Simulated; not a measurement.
**Direct hop of interstitial Na in corundum, charge state +1**

Defect migration in corundum: interstitial Na, charge state +1. All values below come from HSE06, atoms relaxed with HSE06 at the PBE lattice, PAW (plane waves to 420 eV).

Cell of 270 host sites held at the relaxed PBE lattice; the Γ point alone; Fermi-Dirac width 0.01 eV, spin-restricted; finite-size errors left in. Static, classical nuclei. The charge state is imposed; whether it is stable for some Fermi level was not computed. Only the direct hop between equivalent sites is given; sites and routes that were not tried may lie lower.

| Route | Start site over the lowest site run (eV) | Hop (Å) | Forward barrier (eV) | Backward barrier (eV) | Neighbours at the start | Neighbours at the saddle | Saddle order |
|---|---|---|---|---|---|---|---|
| Na moves alone to another site | 0.00 | 3.53 | 4.20 | 4.20 | 2 Al at 2.24; 6 O at 2.05 Å | Al at 2.14, Al at 2.21; O at 1.84, 2 O at 1.92, O at 2.14, O at 2.22 Å | not checked |

Paths come from nudged elastic bands with a climbing image.
